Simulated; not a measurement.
## Input and output of a self-consistent single point for Lu2AlCo3 (R-3m, 6 atoms in the cell) (unnamed code)

Method of the run: PBEsol, PAW files made with PBE (plane waves; the unnamed code).

Input:

Unnamed-code input:
```yaml
# Lu2AlCo3
crystal:
  lattice:
    - [2.595511, 1.498520, 3.794530]
    - [-2.595511, 1.498520, 3.794530]
    - [0.000000, -2.997038, 3.794530]
  atoms:
    - { symbol: Lu, position: [0.371153, 0.371153, 0.371153] }
    - { symbol: Lu, position: [0.628847, 0.628847, 0.628847] }
    - { symbol: Al, position: [0.000000, 0.000000, 0.000000] }
    - { symbol: Co, position: [0.500000, 0.000000, 0.000000] }
    - { symbol: Co, position: [0.000000, 0.500000, 0.000000] }
    - { symbol: Co, position: [0.000000, 0.000000, 0.500000] }
kpoints:
  mp_grid:
    grid: [6, 6, 6]
hamiltonian:
  xc: pbesol
  pseudopotentials:
    paw: { folder: ./paw }
    kind: paw
scf:
  occupations:
    method: fermi_dirac
    width: 0.0073 Ry
output:
  forces: true
  eigenvalues: true
  stress: true
```

Output, abridged:

```
WARN basis.ecutwfc = 420 eV, the default
WARN dft: RAYON_NUM_THREADS=1 ignored (pool sized by the plan → 1); use --threads N
Pseudopotentials: kind: paw
Pseudopotential: Lu, paw, valence charge 25
Pseudopotential: Al, paw, valence charge 3
Pseudopotential: Co, paw, valence charge 17
Crystal: 6 atoms, lattice volume = 88.551 Å³
Basis set: ecut = 420 eV, 1723 PW (Γ), exchange–correlation on 72×72×72 points (8 copies of the dense FFT grid, shifted against one another)
Bands: 63, of which v1, the nominal top of the filled ones, is band 52 counted from 1 (51 counted from 0)
Symmetry: 12 space group operations
Space group: R-3m (ITA 166), of the structure as read, at distance tolerance 4.5e-5 Å
k-points: 32 of 216
PAW frozen core: Lu, regenerated for the run's functional, and the local potential with it
PAW frozen core: Al, regenerated for the run's functional, and the local potential with it
PAW frozen core: Co, regenerated for the run's functional, and the local potential with it
Initial density: superposition of atomic densities (chi_scale 0.1, normalization cell, long waves kept (reshape's long-wave potential 0.00 eV rms))
Initial wavefunctions: pseudopotential atomic-orbital guess
Eigensolver: davidson
Functional: x = pbesol(κ = 0.804, μ = 0.12345679012345678), c = pbesol(β = 0.046)
SCF iter   1: F=—  HF=-45033.175564 eV  |F-HF|=—  |Δ(HF+E_count)|=         —  Δρ=2.46e-1  dr2=4.81e1  ethr=3.10e-3  ⟨swp⟩=7.1  Hψ=9100  notcnv=0
all-band conjugate gradients solve this SCF's bands
preconditioner: auto → Kerker (q_TF=auto, 2.802 Å⁻¹)
SCF iter   2: F=—  HF=-45030.583587 eV  |F-HF|=—  |Δ(HF+E_count)|=    2.59e0  Δρ=8.81e-2  dr2=6.92e0  ethr=3.10e-3  ⟨swp⟩=4.0  Hψ=4952  notcnv=0  defer=4
SCF iter   3: F=—  HF=-45030.177075 eV  |F-HF|=—  |Δ(HF+E_count)|=   4.07e-1  Δρ=1.63e-2  dr2=3.57e-1  ethr=3.10e-3  ⟨swp⟩=2.6  Hψ=3715  notcnv=0  defer=13
SCF iter   4: F=—  HF=-45030.110564 eV  |F-HF|=—  |Δ(HF+E_count)|=   6.65e-2  Δρ=8.38e-3  dr2=5.13e-2  ethr=3.44e-4  ⟨swp⟩=3.4  Hψ=5302  notcnv=0  defer=13
SCF iter   5: F=—  HF=-45030.087587 eV  |F-HF|=—  |Δ(HF+E_count)|=   2.30e-2  Δρ=3.86e-3  dr2=1.44e-2  ethr=4.94e-5  ⟨swp⟩=3.0  Hψ=4346  notcnv=0  defer=13
SCF iter   6: F=—  HF=-45030.086293 eV  |F-HF|=—  |Δ(HF+E_count)|=   1.29e-3  Δρ=1.89e-3  dr2=2.01e-3  ethr=1.39e-5  ⟨swp⟩=2.2  Hψ=3386  notcnv=0  defer=13
SCF iter   7: F=—  HF=-45030.085955 eV  |F-HF|=—  |Δ(HF+E_count)|=   3.38e-4  Δρ=6.83e-4  dr2=4.37e-4  ethr=1.93e-6  ⟨swp⟩=2.0  Hψ=3637  notcnv=0  defer=13
SCF iter   8: F=—  HF=-45030.085845 eV  |F-HF|=—  |Δ(HF+E_count)|=   1.09e-4  Δρ=1.12e-4  dr2=1.12e-5  ethr=4.21e-7  ⟨swp⟩=2.3  Hψ=3264  notcnv=0  defer=13
SCF iter   9: F=—  HF=-45030.085832 eV  |F-HF|=—  |Δ(HF+E_count)|=   1.32e-5  Δρ=5.49e-5  dr2=2.23e-6  ethr=1.08e-8  ⟨swp⟩=3.2  Hψ=4732  notcnv=0  defer=15
SCF iter  10: F=—  HF=-45030.085831 eV  |F-HF|=—  |Δ(HF+E_count)|=   1.24e-6  Δρ=1.98e-5  dr2=1.98e-7  ethr=2.14e-9  ⟨swp⟩=2.0  Hψ=3404  notcnv=0  defer=15
SCF iter  11: F=-45030.085831 eV  HF=-45030.085831 eV  |F-HF|=2.84e-8  |Δ(HF+E_count)|=   6.85e-8  Δρ=9.30e-6  dr2=4.44e-8  ethr=9.62e-11  ⟨swp⟩=14.9  Hψ=14031  notcnv=0
SCF 1 converged in 11 iterations: F = -45030.085831 eV  dr2 = 4.44e-8
SCF converged after 11 iterations
Free energy (F): -45030.085831 eV
Harris-Foulkes:  -45030.085831 eV  (|F-HF|=2.84e-8)
Internal energy: -45029.897996 eV  (E = F + TS)
E sigma→0 (E₀):  -45029.991913 eV
Entropy (-TS):   -0.187835 eV (-31.306 meV/atom)
Fermi energy:    17.112032 eV
--- Per-component energies (eV) ---
  E_band       = -546.253451
  E_kinetic    = 1756.264345
  E_local      = -21669.870433  (includes V_loc(G=0)·N_el)
  E_nonlocal   = 2690.247302
  E_hartree    = 9349.139093
  E_xc         = -731.845690
  E_vxc        = -897.753004  (∫ρ·V_xc dr)
  E_paw        = -19678.528401  (= ΣΔE_a)
  E_vpaw       = -1123.447497  (= ΣTr[D̂ρ^β])
  E_aug_tail   = -0.000113  (compensation charges beyond the density's cutoff)
  E_ewald      = -16748.272266
  E_core_change = 2.968167  (= ΣΔE_core)
  E_smearing   = -0.187835  (= −TS)
  E_closure    = 0.000000  (closes the sum)
  Σ components = -45030.085831   (vs F -45030.085831, Δ=0.00e0)
--- Forces (eV/Å), atoms counted from 1 ---
  atom   1  Lu     0.00000000     0.00000001     0.13489631
  atom   2  Lu     0.00000000    -0.00000001    -0.13489631
  atom   3  Al     0.00000000     0.00000000    -0.00000000
  atom   4  Co     0.00000000     0.00000000     0.00000000
  atom   5  Co    -0.00000000     0.00000000     0.00000000
  atom   6  Co    -0.00000000    -0.00000000     0.00000000
  max |Σ_I F_I| component: 2.78e-17 eV/Å
--- Stress (GPa, compression-positive) ---
       -1.492785       0.000000       0.000000
        0.000000      -1.492785       0.000000
        0.000000       0.000000       1.372493
  P = ⅓ Tr σ = -0.5377 GPa (-5.377 kbar)
  The stress holds the Pulay correction. Without it, at fixed plane waves, as pw.x and ABINIT print it: P = -0.6251 GPa
--- Band table (eV; the first three rows and the last of 32) ---
  k-point 0: bands = ["-76.9708", "-76.9545", "-76.9545", "-40.5583", "-40.4560", "-40.4560", "-40.3768", "-40.3768", "-40.3625", "-40.3356", "-40.3290", "-40.3290", "-38.2821", "-38.1830", "-9.2864", "-9.1621", "-9.1621", "-8.8107", "-8.8107", [...]
  k-point 1: bands = ["-76.9698", "-76.9555", "-76.9545", "-40.5509", "-40.4589", "-40.4527", "-40.3793", "-40.3762", "-40.3613", "-40.3390", "-40.3327", "-40.3295", "-38.2777", "-38.1871", "-9.2941", "-9.1732", "-9.1642", "-8.8131", "-8.7986", [...]
  k-point 2: bands = ["-76.9674", "-76.9580", "-76.9545", "-40.5328", "-40.4679", "-40.4458", "-40.3847", "-40.3740", "-40.3579", "-40.3479", "-40.3407", "-40.3299", "-38.2674", "-38.1969", "-9.3089", "-9.1935", "-9.1721", "-8.8156", "-8.7766", [...]
  k-point 31: bands = ["-76.9708", "-76.9545", "-76.9545", "-40.5585", "-40.4560", "-40.4560", "-40.3770", "-40.3770", "-40.3651", "-40.3356", "-40.3288", "-40.3288", "-38.2390", "-38.2238", "-9.3354", "-9.2301", "-9.2301", "-8.7409", "-8.7409", [...]
```

The run converged in 11 iterations.

The starting cell comes from a database of computed structures (which also holds hypothetical and non-ambient phases and stackings), without a prior relaxation at this level. Its lattice was rescaled by a random factor within 2.5 % of one. Spin-orbit coupling is off. Spin polarisation is off. The unnamed code's pressure includes its estimate of the finite-basis (Pulay) stress.
